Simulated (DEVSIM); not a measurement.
Device: Al/HfO2/SiO2/p-Si capacitor, at 300 K.

| layer (left to right) | material | thickness (nm) | Na (cm⁻³) |
|---|---|---|---|
| 1 | HfO2 | 28.0 | - |
| 2 | SiO2 | 0.650 | - |
| 3 | Si | 1400 | 1.7e17 |

Metal gate on the left, work function 4.1 eV. Fixed charge at the semiconductor interface 0 cm⁻² (in units of +e); interface traps 2.7e12 cm⁻² eV⁻¹, uniform in energy, neutral level at 0.5 of the gap above the valence band.

The device is made up for the run: typed textbook-type constants, with dimensions and the other settings drawn at random. Values at 300 K.

| parameter | HfO2 | SiO2 | Si |
|---|---|---|---|
| gap (eV) | 5.7 | 9 | 1.124 |
| affinity (eV) | 2.5 | 0.9 | 4.05 |
| permittivity | 22 | 3.9 | 11.7 |
| Nc (cm⁻³) | - | - | 2.86e19 |
| Nv (cm⁻³) | - | - | 3.1e19 |

DEVSIM, 1D Poisson equation in equilibrium, Boltzmann statistics, complete ionisation; no quantum confinement or tunnelling. Metal contacts follow the ideal Schottky-Mott rule: no Fermi-level pinning, no interface dipoles.

Tabulate band edges, carrier densities and field at 0.2 V on the gate.

Energies count from the Fermi level of the right contact; mesh points crowd at the junctions.

```csv
x (μm),Ec (eV),Ev (eV),n (cm⁻³),p (cm⁻³),field (V/cm)
0.000,1.400,-4.300,< 1e2,< 1e2,150000
0.001488,1.422,-4.278,< 1e2,< 1e2,150000
0.004721,1.471,-4.229,< 1e2,< 1e2,150000
0.01175,1.576,-4.124,< 1e2,< 1e2,150000
0.02266,1.740,-3.960,< 1e2,< 1e2,150000
0.02623,1.794,-3.906,< 1e2,< 1e2,150000
0.02787,1.818,-3.882,< 1e2,< 1e2,150000
0.02863,3.474,-5.526,< 1e2,< 1e2,650000
0.03011,0.351,-0.773,3.6e13,3300000,180000
0.03339,0.409,-0.715,3.9e12,3.0e7,170000
0.04123,0.535,-0.589,3.0e10,3.9e9,150000
0.06949,0.854,-0.270,130000,9.1e14,76000
0.1254,0.988,-0.136,710,1.6e17,1100
0.2556,0.989,-0.135,680,1.7e17,≈ 0
0.7245,0.989,-0.135,680,1.7e17,≈ 0
1.119,0.989,-0.135,680,1.7e17,≈ 0
1.296,0.989,-0.135,680,1.7e17,≈ 0
1.373,0.989,-0.135,680,1.7e17,≈ 0
1.411,0.989,-0.135,680,1.7e17,≈ 0
1.422,0.989,-0.135,680,1.7e17,≈ 0
1.426,0.989,-0.135,680,1.7e17,≈ 0
1.429,0.989,-0.135,680,1.7e17,≈ 0
```
